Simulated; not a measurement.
## ZrO2: uniaxial stress, 5 GPa compression along x

The reference is ZrO₂ (space group P4_2/nmc, No. 137; a = 3.6210 Å, c = 5.2829 Å). Axes: x, y, z lie along a, b, c of the conventional cell.

It is then changed as follows: uniaxial stress, 5 GPa compression along x; all other stress components relax to zero.

The values are results of DFT with PBE, PAW potentials and a 420 eV plane-wave cutoff, spin-orbit coupling left out, not measurements. k-mesh 9×9×6 (Γ-centred); smearing 0.05 eV (Fermi–Dirac).

* **Volume per atom**: 11.47 Å³ (base 11.54 Å³)
* **Energy relative to the base (free energy F)**: +4.2 meV/atom
* **Band gap**: 4.03 eV (base 4.04 eV)
* **Gap character**: indirect, Z → Γ
* **Electron mass**: 2.3 mₑ along z, 0.63 mₑ across (at Γ) (base 2.3 mₑ along c, 0.61 mₑ across (at Γ))
* **Strain response (xx, yy, zz)**: (−2.36, +1.51, +0.28) %
* **Secant Young's modulus along x**: 210 GPa
* **Mean lateral Poisson ratio**: 0.38

Final structure:

```xyz
6
Lattice="3.5355 0.0000 0.0000 0.0000 3.6756 0.0000 0.0000 0.0000 5.2979" Properties=species:S:1:pos:R:3 pbc="T T T"
Zr     0.0000     0.0000     0.0184
Zr     1.7678     1.8378     2.6306
O      0.0000     1.8378     1.0166
O      0.0000     1.8378     3.6781
O      1.7678     0.0000     1.6324
O      1.7678     0.0000     4.2687
```

Effective masses come from finite differences of ±0.01 Å⁻¹. Stability under load was not tested beyond the relaxation. This is not the structure that ZrO2 has at room temperature and ambient pressure. k-point labels follow each cell's own Brillouin zone.
